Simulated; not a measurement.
**How far PBE and PBEsol part for hypothetical R3c PbZrO3**

Base system: PbZrO3 (space group R3c, No. 161; a = 5.912 Å, c = 14.697 Å (hexagonal axes); a hypothetical phase, not in the database extracts checked).

(Cell as relaxed with PBE.)

Levels (PAW): PBE (420 eV, no SOC); PBEsol (420 eV, no SOC).

Each level relaxes its own structure.

```csv
quantity,PBE,PBEsol
volume per atom,14.83 Å³,14.22 Å³
lattice parameter a,5.912 Å,5.843 Å
lattice parameter c,14.697 Å,14.428 Å
band gap,3.06 eV,2.95 eV
gap character,direct at F,direct at F
```

PBE's volume per atom lies 0.61 Å³ above PBEsol's (4.3 %); PBE's lattice parameter a lies 0.069 Å above PBEsol's (1.2 %); PBE's lattice parameter c lies 0.269 Å above PBEsol's (1.9 %); PBE's band gap lies 0.11 eV above PBEsol's; the two agree on the gap character. Neither level is exact; PBEsol is the comparison here, not a measurement.

With Pb present, leaving out spin-orbit coupling can change the band edges. Whether these cells are dynamically stable was not tested.
